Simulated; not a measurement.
Si (Fd-3m), PBE with spin-orbit coupling, rigid bands: Condition of this run: functional PBE, cell relaxed with it. band gap 0.59 eV, N_c = 3.15e19 cm⁻³ and N_v = 2.12e19 cm⁻³ at 300 K, conductivity masses of 0.290 mₑ (electrons) and 0.363 mₑ (holes). Take k_BT = 0.02585 eV.

A film of it is 5 nm thick. Estimate the confinement energies in an infinite well.

ħ²π²/(2m t²) = 0.376 eV·nm²/(m/mₑ × t²) gives 51.9 meV for electrons and 41.4 meV for holes, so the gap would widen to about 0.68 eV. Finite barriers and nonparabolic bands lower this, and with several valleys or bands the heaviest mass along the normal sets the lowest level, not this average.

Find the intrinsic carrier density and the intrinsic Fermi level.

n_i = √(N_c N_v) exp(−E_g/2k_BT) = 2.58e19 × exp(−11.41) = 2.9e14 cm⁻³. The level lies (k_BT/2) ln(N_v/N_c) = -5 meV from mid-gap (positive towards the conduction band). Each 0.1 eV added to the gap lowers n_i by a factor of 6.9.

What built-in voltage has an abrupt junction with N_A = 1e17 and N_D = 1e18 cm⁻³, all dopants ionised?

V_bi = E_g/e − (k_BT/e) ln(N_c N_v/(N_A N_D)) = 0.59 − 0.02585 × 8.81 = 0.36 V. It follows the computed gap one for one.

Rigid, parabolic bands with the computed gap; masses take one relaxation time for all states.
